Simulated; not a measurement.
Start from InSb in the zinc blende structure (space group F-43m, No. 216).

```
InSb
1.0
    0.00000     3.27796     3.27796
    3.27796     0.00000     3.27796
    3.27796     3.27796     0.00000
Sb In
1 1
Cartesian
  4.91695   4.91695   4.91695
  0.00000   0.00000   0.00000
```

Cartesian axes are those of the cell as printed.

Calculations: r2SCAN/PAW, spin-orbit coupling left out.

Base values:

- Valley order = Γ 0.02 eV; L along ⟨111⟩ 0.77 eV; a point along ⟨100⟩, about 0.8 Å⁻¹ from Γ 1.48 eV
- Shortest interatomic distance = 283.9 pm

Modification: tensile biaxial strain of 0.54 % in the plane normal to [001], as in epitaxy on a mismatched substrate; the out-of-plane cell vector and the atoms relax.

Problem. Predict the new valley order and shortest interatomic distance.

Solution. The valley order (the lowest conduction-band minima on the path, energy above the VBM, named in the base's zone) changes from Γ 0.02 eV; L along ⟨111⟩ 0.77 eV; a point along ⟨100⟩, about 0.8 Å⁻¹ from Γ 1.48 eV to Γ 0.04 eV; L along [1-1-1] 0.77 eV; a point along [001], about 0.8 Å⁻¹ from Γ 1.43 eV; a point along [100], about 0.8 Å⁻¹ from Γ 1.52 eV; the shortest interatomic distance increases by 0.5 pm, from 283.9 pm to 284.4 pm. The higher value at Γ is no ordinary widening of the gap: the strain splits the p-like valence top, and the s-like level falls below the raised p-like one, which is now the lowest empty level at Γ.

Spin-orbit coupling, missing from these runs, splits the valence top of InSb by far more than the gaps at Γ given here, so these and the level order at Γ hold for the scalar model only, not for real InSb. No phonon test of stability was made. All final runs are without spin polarisation.
